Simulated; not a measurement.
System: Al-vacancy pair (Al on one host Ta site, one Ta site vacant) in epsilon TaN (neutral cell). The step: direct exchange of Al with the vacancy (Al-vacancy distance between ideal sites 2.92 Å throughout); the atom moves 3.59 Å along (0.00, 0.00, 1.23) of the unit cell; the moving atom starts with neighbours 3 N at 1.95 Å and ends with 3 N at 1.95 Å. DFT values are from the program (plane-wave PAW, 420 eV unless said) in a cell of 72 host sites, spin-restricted, static, with no finite-size correction. Forms of the defect that were not tried may lie lower. For the PBE band: the saddle point's order was not checked, and it lies on a symmetry element of the cell, where a band can be held.

```
Level                                                                                   Forward barrier (eV)  Cost of the band or of the saddle's single point
--------------------------------------------------------------------------------------  --------------------  ------------------------------------------------
CHGNet universal potential (has no charge state), its own band                                          0.47                                                 -
PBE, a 2×2×3 k-point mesh shifted by half a step along c, band relaxed                                  1.98                              roughly 4 core-hours
PBE, a 4×4×4 k-point mesh shifted by half a step along c, same geometries                               1.97                    around 30 core-minutes (rough)
r2SCAN at 500 eV, a 2×2×3 k-point mesh shifted by half a step along c, same geometries                  2.32                           roughly 14 core-minutes
```

The program is a code for electronic structure.
